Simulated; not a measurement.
Step 4 of a relaxation of a melt-quenched model of amorphous Ti$_{20}$O$_{42}$Ru. It is a model cell: composition and starting density were chosen by hand, and all elements were melted together.

```
CELL_PARAMETERS angstrom
      9.18177     0.00000     0.00000
      0.00000     9.18177     0.00000
      0.00000     0.00000     9.18177
ATOMIC_POSITIONS crystal
  Ti 0.71256 0.31638 0.94971
  Ti 0.49758 0.68853 0.23793
  Ti 0.82139 0.54238 0.17192
  Ti 0.71144 0.13518 0.63265
  Ti 0.54617 0.76984 0.58983
  Ti 0.34652 0.38121 0.11172
  Ti 0.13683 0.16038 0.16728
  Ti 0.65695 0.47031 0.44500
  Ti 0.90588 0.03312 0.94333
  Ti 0.04692 0.71215 0.94775
  Ti 0.99187 0.94805 0.56240
  Ti 0.42115 0.42864 0.73631
  Ti 0.28468 0.92417 0.96731
  Ti 0.08632 0.34672 0.84797
  Ti 0.17393 0.34257 0.46841
  Ti 0.16589 0.70845 0.26666
  Ti 0.35770 0.06668 0.62939
  Ti 0.62531 0.69925 0.92848
  Ti 0.54024 0.06992 0.09747
  Ti 0.18345 0.69905 0.59054
  O  0.49130 0.57191 0.88014
  O  0.52552 0.28314 0.05668
  O  0.00515 0.60948 0.13779
  O  0.86926 0.03816 0.72045
  O  0.63741 0.07839 0.25809
  O  0.53471 0.48888 0.29140
  O  0.68085 0.69820 0.13717
  O  0.16494 0.54830 0.42704
  O  0.70201 0.08370 0.97168
  O  0.90211 0.26105 0.89493
  O  0.34966 0.82155 0.59585
  O  0.75139 0.51376 0.95923
  O  0.29177 0.29731 0.28475
  O  0.36832 0.04615 0.81867
  O  0.21476 0.77787 0.84927
  O  0.88750 0.83139 0.94219
  O  0.04135 0.23255 0.35242
  O  0.16206 0.04596 0.57404
  O  0.03444 0.53191 0.85691
  O  0.62678 0.28089 0.75683
  O  0.82111 0.55052 0.37184
  O  0.32394 0.07208 0.12747
  O  0.08307 0.32651 0.64560
  O  0.60647 0.74903 0.40692
  O  0.34362 0.78995 0.30895
  O  0.48300 0.85624 0.03095
  O  0.14800 0.82919 0.10133
  O  0.55935 0.55146 0.60106
  O  0.56020 0.01145 0.58865
  O  0.07738 0.81702 0.40826
  O  0.94021 0.07092 0.15812
  O  0.28089 0.54479 0.67156
  O  0.79408 0.33273 0.16870
  O  0.30457 0.35189 0.88095
  O  0.32517 0.57533 0.14071
  O  0.36268 0.27048 0.58377
  O  0.83615 0.02633 0.45720
  O  0.13294 0.32833 0.06946
  O  0.71620 0.27707 0.47725
  O  0.01191 0.77248 0.66448
  O  0.66123 0.78264 0.75263
  O  0.10799 0.06638 0.94782
  Ru 0.82657 0.16934 0.30326
```

Method: PBE, scalar-relativistic without spin-orbit coupling (plane waves to 420 eV, PAW). Sampling: the zone centre alone; Fermi-Dirac width 0.01 eV; collinear spin, started from moments on atoms; no Hubbard U, moments started parallel, and no other order was tried (at the end a net moment of 2.0 μB).

**Question.** List the forces that the calculation returns.

**Answer.** 
```csv
atom,Fx,Fy,Fz
Ti1,-0.10,-0.09,-0.01
Ti2,-0.06,-0.15,0.05
Ti3,0.00,0.17,-0.11
Ti4,-0.18,0.07,-0.18
Ti5,-0.07,-0.03,-0.01
Ti6,-0.04,0.31,-0.24
Ti7,0.17,0.12,-0.11
Ti8,-0.26,0.13,0.04
Ti9,-0.08,0.06,-0.19
Ti10,0.18,0.05,0.05
Ti11,0.12,-0.18,0.00
Ti12,0.04,0.02,0.12
Ti13,-0.20,0.02,-0.31
Ti14,0.07,0.11,-0.05
Ti15,0.19,0.22,0.22
Ti16,0.00,-0.03,0.00
Ti17,-0.02,-0.10,0.13
Ti18,-0.09,-0.18,-0.15
Ti19,-0.05,0.13,-0.27
Ti20,-0.18,-0.16,-0.22
O21,0.06,0.00,0.00
O22,0.08,-0.07,-0.09
O23,-0.15,-0.13,0.15
O24,0.01,0.04,0.15
O25,-0.02,0.01,0.04
O26,0.10,-0.04,0.06
O27,0.17,-0.06,0.03
O28,-0.10,-0.16,-0.01
O29,0.01,0.07,0.10
O30,0.08,-0.01,0.11
O31,0.04,0.09,-0.03
O32,-0.01,-0.02,-0.04
O33,-0.04,-0.10,0.14
O34,-0.03,-0.01,0.04
O35,0.09,-0.03,0.11
O36,0.06,-0.02,0.00
O37,-0.55,-0.07,-0.11
O38,0.06,-0.01,0.02
O39,0.10,-0.07,0.06
O40,0.11,0.04,0.12
O41,0.20,-0.16,0.04
O42,-0.09,-0.09,0.00
O43,-0.04,-0.05,-0.18
O44,-0.03,0.05,-0.11
O45,-0.08,0.09,-0.02
O46,0.02,0.01,0.02
O47,0.00,0.00,-0.09
O48,0.03,-0.11,0.00
O49,0.04,0.06,0.06
O50,0.14,-0.01,0.27
O51,0.21,-0.18,-0.38
O52,-0.10,-0.02,0.03
O53,0.19,-0.04,0.02
O54,-0.07,-0.01,0.04
O55,-0.03,0.03,0.07
O56,-0.08,-0.09,-0.05
O57,0.03,0.14,-0.28
O58,0.00,-0.04,0.15
O59,0.18,-0.09,-0.14
O60,0.12,0.05,0.04
O61,0.04,0.04,0.14
O62,-0.03,-0.01,0.01
Ru63,-0.11,0.50,0.73
```
(forces in eV/Å)
